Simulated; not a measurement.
# By hand: energy of one form of KAl13 over another

Consider the energy of one form of KAl13 over another. The value is E(A) − E(B), in meV per atom.

A: KAl13 (Fm-3), 14 atoms in the cell; this is a structure built by hand that this text hasn't matched to a measured one.
```
CELL_PARAMETERS angstrom
      0.00000     5.31858     5.31858
      5.31858     0.00000     5.31858
      5.31858     5.31858     0.00000
ATOMIC_POSITIONS crystal
  Al 0.00000 0.00000 0.00000
  Al 0.34746 0.07684 0.92316
  Al 0.92316 0.65254 0.34746
  Al 0.07684 0.34746 0.65254
  Al 0.65254 0.92316 0.07684
  Al 0.07684 0.92316 0.34746
  Al 0.65254 0.34746 0.92316
  Al 0.34746 0.65254 0.07684
  Al 0.92316 0.07684 0.65254
  Al 0.92316 0.34746 0.07684
  Al 0.34746 0.92316 0.65254
  Al 0.65254 0.07684 0.34746
  Al 0.07684 0.65254 0.92316
  K  0.50000 0.50000 0.50000
```

B: KAl13 (Pm-3m), 14 atoms in the cell; this is a structure built by hand that this text hasn't matched to a measured one.
```
Al13K
1.0
    6.56943     0.00000     0.00000
    0.00000     6.56943     0.00000
    0.00000     0.00000     6.56943
Al K
13 1
Direct
  0.00000   0.00000   0.00000
  0.00000   0.29651   0.29656
  0.00000   0.29651   0.70344
  0.00000   0.70349   0.29656
  0.00000   0.70349   0.70344
  0.29651   0.29656   0.00000
  0.29651   0.70344   0.00000
  0.70349   0.29656   0.00000
  0.70349   0.70344   0.00000
  0.29656   0.00000   0.29651
  0.70344   0.00000   0.29651
  0.29656   0.00000   0.70349
  0.70344   0.00000   0.70349
  0.50000   0.50000   0.50000
```

Method: PAW, neutral cells at 0 K with nuclei at rest, on structures from PBE+D3(BJ). The program runs with its default PAW set. Other levels take these structures. The lattices are those relaxed with PBE+D3(BJ), so at other levels the solids can be strained, which adds to the spread. A dispersion term (D3(BJ), or D4 for r2SCAN) was computed beside these levels and is taken off wherever the name lacks it. No phonons were computed, so the higher form may be unstable once its symmetry is let go.

Total energies of the cells in eV, at zero smearing width. They compare only within one column; the weights balance every element.

```json
[
 {"cell": "A: KAl13 (Fm-3)", "atoms": "14", "weight": "+1", "PBE": "-8521.27225", "RPBE": "-8563.66662"},
 {"cell": "B: KAl13 (Pm-3m)", "atoms": "14", "weight": "−1", "PBE": "-8522.97747", "RPBE": "-8565.39136"}
]
```

PBE: (-8521.27225) − (-8522.97747) = 1.705 eV; dividing by 14 atoms gives 122 meV/atom.

RPBE: (-8563.66662) − (-8565.39136) = 1.725 eV; dividing by 14 atoms gives 123 meV/atom.

What follows from the PBE value: Against the thermal energy at 300 K, k_BT = 25.9 meV, the difference of 121.8 meV per atom is 4.7 k_BT. To turn the order at 1000 K, where k_BT = 86.2 meV, the higher one would need 1.4 k_B per atom more entropy.
